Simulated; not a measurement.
**How the enthalpy of formation of zinc-blende NaI (model structure) moves with the method**

No measured value is used here.

```json
[
 {"level (code)": "LDA", "value (eV/atom)": "-1.157"},
 {"level (code)": "PBE", "value (eV/atom)": "-1.233"},
 {"level (code)": "PBEsol", "value (eV/atom)": "-1.175"},
 {"level (code)": "r²SCAN", "value (eV/atom)": "-1.400"},
 {"level (code)": "HSE06", "value (eV/atom)": "?"},
 {"level (code)": "PBE0", "value (eV/atom)": "?"}
]
```

Fill in the missing entries.


- HSE06, value (eV/atom): -1.359
- PBE0, value (eV/atom): -1.381

Density-functional levels without +SOC have no spin–orbit coupling, which shifts binding energies of heavy elements. HSE06, PBE0: exact exchange on metals is sensitive to the k mesh and can open a false gap. Values are at the level's own relaxed cell; PBE0 at the r²SCAN cell. The program's density-functional and Hartree–Fock values are scalar-relativistic unless marked +SOC, with PAW data made under PBE.

A model structure was made by putting elements into a prototype or built by hand; it is no filed structure, need not be a known phase, and can be a saddle point held by its symmetry.
